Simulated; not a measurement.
Rock-salt CsH was calculated with PBE-D3(BJ) (plane waves, PAW).

Settings: plane-wave cutoff 500 eV, scalar-relativistic PAW data made under PBE.

Computed at the level's own relaxed cell.

Task: Give the computed volume per atom and equilibrium lattice constant a.

Result: 
* **volume per atom**: 31.52 Å³/atom
* **equilibrium lattice constant a**: 6.318 Å

Spin–orbit coupling is not included.

The computed numbers hold no vibrational or temperature effects.

It cost about 17 core-seconds (a rough figure) of CPU time.
